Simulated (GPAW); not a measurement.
## Convergence study of the plane-wave cutoff for MoSi2 (I4mm, 3 atoms in the cell)

```yaml
crystal:
  lattice:
    - [-1.59698, 1.59698, 3.90537]
    - [1.59698, -1.59698, 3.90537]
    - [1.59698, 1.59698, -3.90537]
  atoms:
    - { symbol: Si, position: [0.67140, 0.67140, 0.00000] }
    - { symbol: Si, position: [0.33500, 0.33500, 0.00000] }
    - { symbol: Mo, position: [0.00000, 0.00000, 0.00000] }
```

Method: PBE, GPAW PAW datasets PBE (gpaw-data 1.0.1) (plane waves; GPAW 25.7.0).

Base settings: mode = pw; ecut = 550 eV; xc = PBE; kpts = 5 5 5; mesh shift (steps) = 0 0 0; occupations.name = methfessel-paxton; occupations.width = 0.1 eV; occupations.order = 0; nbands = -11; convergence.forces = 0.001 eV/Å.

The second cell is the first with its lattice scaled by 0.98.

The mesh stays at the base's, so the ladder's end is converged at best in this setting alone.

Only quantities that move along the ladder and can be compared are tabulated.

The count of work is k-points × plane waves × bands × iterations; it is no time. 

The starting cell has typed, rounded lattice constants, without a prior relaxation at this level. Its lattice was rescaled by up to half a per cent. One atom was moved a little off its site on purpose. Spin polarisation is off. In the base run, with a pressure of about 5 GPa the cell is away from its equilibrium volume at this level. Without a gap this mesh is coarse (it stands for a supercell whose shortest vector is 16 Å).

```tsv
ecut	free energy less the last step's (meV/atom)	energy of the compressed cell less the first (meV/atom)	pressure (GPa)	largest difference of a force vector from the last step's (eV/Å)	count of work / last
190 eV	359.48	62.97	0.46	0.003	0.068
220 eV	263.08	60.42	-0.24	0.008	0.063
250 eV	178.25	59.72	-0.03	0.006	0.079
275 eV	117.60	63.19	0.73	0.007	0.093
300 eV	76.19	61.21	1.72	0.004	0.12
330 eV	42.49	62.06	2.93	0.008	0.11
385 eV	13.47	61.92	4.33	0.002	0.14
440 eV	4.51	62.04	4.94	0.002	0.19
495 eV	2.09	61.99	5.11	0.003	0.24
550 eV	1.24	61.99	5.14	0.003	0.30
605 eV	0.73	62.00	5.16	0.002	0.34
660 eV	0.40	61.99	5.17	0.001	0.36
740 eV	0.15	61.98	5.19	0.001	0.42
825 eV	0.06	61.96	5.19	0.003	0.55
960 eV	0.01	61.97	5.19	0.000	0.62
1100 eV	0.01	61.96	5.19	0.002	0.84
1320 eV	0.00	61.96	5.19	0.000	1.0
```

Coarsest ecut that holds the pressure within 0.2 GPa of the last step, with all finer ones: 495 eV, at 0.24 of the last step's count of work; the step before is off by 0.25 GPa.

Coarsest ecut that holds the free energy within 0.5 meV/atom of the last step, with all finer ones: 660 eV, at 0.36 of the last step's count of work; the step before is off by 0.73 meV/atom.

Coarsest ecut that holds the energy of the compressed cell less the first within 0.2 meV/atom of the last step, with all finer ones: 330 eV, at 0.11 of the last step's count of work; the step before is off by 0.75 meV/atom.

The energy difference between the two cells stays within 1 meV/atom of the last step's from 300 eV on, the total only from 605 eV on: much of the error is common to both cells and cancels.

At the lowest cutoff the pressure lies 4.7 GPa under the last step's, the usual sign of Pulay stress in an incomplete plane-wave basis.
